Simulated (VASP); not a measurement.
BAs: transverse stress against strain

BAs (zinc blende, F-43m, 13.631 Å³/atom and stress up to 0.01 GPa in the relaxed cell, cube axes along x, y and z) under an equal strain ε along x and y, with z held. PBEsol in VASP (plane waves, PAW), 600 eV, 12×12×12 Γ-centred mesh, Gaussian smearing 0.05 eV; ions are relaxed, or left where forces stay under 0.02 eV/Å, within the symmetry of each cell. Stress is positive for a compressed cell.

Here s stands for strain and y for stress zz.

| strain (%) | stress zz (GPa) |
|---|---|
| -1.50 | 2.37 |
| -1.00 | 1.54 |
| -0.50 | 0.75 |
| 0.00 | 0.00 |
| 0.50 | -0.71 |
| 1.00 | -1.38 |
| 1.50 | -2.02 |
| 3.00 | ? |

### Question
Using a straight line, estimate the missing y at s = 3.00 from the other rows, showing the fit.

### Answer
Means: s 0, y 0.079. About the means, the sum of products is -10.235 and the sum of squares of s is 7.0000; the slope is their ratio. Least squares gives y = 0.079 - 1.4621·s. Residuals (row less fit): 0.098, -0.001, -0.060, -0.079, -0.058, 0.003, 0.094; standard error 0.080 (degrees of freedom: 5). The slope gives the elastic constant 2C12 = 146 ± 3 GPa (± standard error of the fit, which holds the terms cut off). At the withheld row, y = 0.079 - 1.4621 × 3.0 = -4.307 GPa. The calculation gives -3.73 GPa, 0.577 GPa above the prediction (9.5 % of the range of y in the table). The row lies outside the fitted rows, so this is an extrapolation. From the scatter of the fitted rows alone, a prediction at this place has a standard error of 0.124 GPa, so the miss is 4.7 times that.

A polynomial of degree 2 through the same seven rows gives -3.69 there, so most of the miss is curvature that the fit leaves out. Rows are the converged runs of the series near zero and its far end, less any whose ions stayed unrelaxed beside relaxed ones; series whose fitted rows scatter by over a few per cent of the range, as at a crossing or softening among them, aren't shown in this form. Most that stay on the fit to the last digits aren't either.
